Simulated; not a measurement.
The parent structure is PbTe in the rock salt structure (space group Fm-3m, No. 225; a = 6.4420 Å).

Modification: a hydrostatic pressure of 7 GPa.

Levels (PAW): PBEsol (420 eV, spin-orbit coupling left out); r2SCAN (500 eV, without spin-orbit coupling); HSE06 (420 eV, no spin-orbit coupling).

One geometry, relaxed with PBEsol, under each level:

Notes on the quantities. electron mass: principal values; hole mass: principal values.

| level | band gap | lowest conduction level above the VBM at special points | electron mass | hole mass | pressure |
|---|---|---|---|---|---|
| PBEsol | 0.34 eV | L 0.34 eV; W 1.43 eV; X 2.57 eV; K 3.49 eV | 0.094, 0.094, 0.16 mₑ (at L) | 0.041, 0.041, 0.20 mₑ (at L) | 7.00 GPa |
| r2SCAN | ___ | ___ | ___ | ___ | ___ |
| HSE06 | ___ | ___ | – | – | – |

### Question
Give the withheld r2SCAN and HSE06 results.

### Answer

- r2SCAN, band gap: 0.66 eV
- r2SCAN, lowest conduction level above the VBM at special points: L 0.66 eV; W 1.63 eV; X 2.89 eV; K 3.78 eV
- r2SCAN, electron mass: 0.11, 0.11, 0.25 mₑ (at L)
- r2SCAN, hole mass: 0.042, 0.042, 0.35 mₑ (at L)
- r2SCAN, pressure: 9.77 GPa
- HSE06, band gap: 0.72 eV
- HSE06, lowest conduction level above the VBM at special points: L 0.72 eV; W 1.82 eV; X 2.95 eV; Γ 4.75 eV

Single points use the geometry relaxed with PBEsol. Their cutoffs differ, which shifts pressures a little. The hybrid gap comes from the SCF mesh plus the semilocal run's edge points and a few special points and is an upper bound. Spin-orbit coupling, missing from the scalar runs, can matter with Pb and Te. Load acts through the strain it causes; cell and atoms are relaxed under it. Masses are band curvatures over ±0.01 Å⁻¹ around the edge. Stability against distortions was not tested. Competing high-pressure phases were not computed.
